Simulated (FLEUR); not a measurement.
Input and output of a self-consistent single point for ZnS (P6_3mc, 8 atoms in the cell) (FLEUR).

Method: PBE, all-electron FLAPW (FLEUR), scalar-relativistic valence.

The change in words: lattice scaled by 0.98. Reference geometry:
```
CELL_PARAMETERS angstrom
      3.80895     0.00000     0.00000
     -1.90447     3.29865     0.00000
      0.00000     0.00000    12.45260
ATOMIC_POSITIONS crystal
  Zn 0.66667 0.33333 0.74993
  Zn 0.33333 0.66667 0.24993
  Zn 0.00000 0.00000 0.50000
  Zn 0.00000 0.00000 0.00000
  S  0.66667 0.33333 0.93773
  S  0.33333 0.66667 0.43773
  S  0.00000 0.00000 0.68734
  S  0.00000 0.00000 0.18734
```

Reference input (self-consistent single point, DFT, PBE, all-electron FLAPW (FLEUR), scalar-relativistic valence): Kmax = 4 1/bohr; GmaxXC = 12 1/bohr; xcFunctional = pbe; jspins = 1; l_soc = F; mode = hist; fermiSmearingEnergy = 0.0001 Htr; mesh (inpgen div1-3) = 7 7 2; inpgen gamma flag = true; Gmax = 12 1/bohr; numbands = 0; maxIterBroyd = 25. This run's input differs from it in these lines:

```diff
@@ -3,6 +3,6 @@
 &input film=f /
-1.0000000000 0.0000000162 0.0000000000
--0.5000000141 0.8660253957 0.0000000000
-0.0000000000 0.0000000000 3.2693001671
-7.1978718186
+1.0000000000 -0.0000000486 0.0000000000
+-0.4999999579 0.8660254281 0.0000000000
+0.0000000000 0.0000000000 3.2693001975
+7.0539143168
 1.0 1.0 1.0
@@ -49,5 +49,5 @@
          <bravaisMatrix>
-            <row-1>    7.1978718186000004     0.0000001166055235     0.0000000000000000</row-1>
-            <row-2>   -3.5989360107899926     6.2335397899009442     0.0000000000000000</row-2>
-            <row-3>    0.0000000000000000     0.0000000000000000    23.5320035393133615</row-3>
+            <row-1>    7.0539143168000003    -0.0000003428202358     0.0000000000000000</row-1>
+            <row-2>   -3.5269568614302074     6.1088691659874392     0.0000000000000000</row-2>
+            <row-3>    0.0000000000000000     0.0000000000000000    23.0613634690623179</row-3>
          </bravaisMatrix>
```

Output, abridged:

```
 Iteration:     1   Distance:      10.93938007 me/bohr^3
 Iteration:     2   Distance:       9.71537431 me/bohr^3
 Iteration:     3   Distance:       6.15544295 me/bohr^3
 Iteration:     4   Distance:       3.13095776 me/bohr^3
 Iteration:     5   Distance:       2.83215598 me/bohr^3
   [... 11 lines left out ...]
 Iteration:    17   Distance:       0.00002676 me/bohr^3
 Iteration:    18   Distance:       0.00001505 me/bohr^3
 Iteration:    19   Distance:       0.00001118 me/bohr^3
 Iteration:    20   Distance:       0.00000066 me/bohr^3
 Reset of history
 Run finished successfully
 Stop message:
   Structural relaxation: new displacements generated

[file out, last iteration]
             iter=     21
[...]
          total density-effective poten   -1.3928028546E+04
          total charge density-energy d   -3.8953538790E+02
 Updated energy parameters for spin:           1
[...]
 fermi energy and band-weighting factors:

[...]
FERMIE:
          first approx. to ef    (T=0)  :   0.178162 htr   (energy of the highest occ. eigenvalue)
          number of occ. states  (T=0)  :        576
          first approx. to seigv (T=0)  :  -2.419690 htr
          sum of weights of occ. states :  36.000000
          sum of semicore charge        :   0.000000 e
FERHIS:  Fermi-Energy by histogram:
          bandgap                     :   0.090393 htr
   [... lines left out ...]
          charge neutrality (T=0)     :   0.000000    (zero if the highest occ. eigenvalue is "entirely" occupied)
 Direct bandgap for spin            1 :    9.0393482038485767E-002  Htr
 ---->    free energy=                     -8781.5090354169 htr
   [... lines left out ...]
 TOTAL FORCE FOR ATOM TYPE=  2  X=  0.000   Y=  0.000   Z= 11.531
                       FX_TOT= 0.000000 FY_TOT= 0.000000 FZ_TOT= 0.000356
 TOTAL FORCE FOR ATOM TYPE=  3  X= -3.527   Y=  2.036   Z= -1.436
                       FX_TOT= 0.000000 FY_TOT= 0.000000 FZ_TOT=-0.000430
 TOTAL FORCE FOR ATOM TYPE=  4  X=  0.000   Y=  0.000   Z= -7.210
                       FX_TOT= 0.000000 FY_TOT= 0.000000 FZ_TOT=-0.000299
```

The run converged in 20 iterations. FLEUR gives forces in its relaxation mode, with a further iteration, so its stop message speaks of a relaxation. Against the reference run the free energy goes up by 37.0 meV/atom and the gap on the mesh goes from 2.187 to 2.460 eV.

The starting cell comes from a database of computed structures (which also holds hypothetical and non-ambient phases and stackings), without a prior relaxation at this level. For this run, on top of that: lattice scaled by 0.98. Values depend on the basis (sphere radii, cutoffs, local orbitals), which need not be converged.

Cost on one core of a shared machine: roughly 6 min.
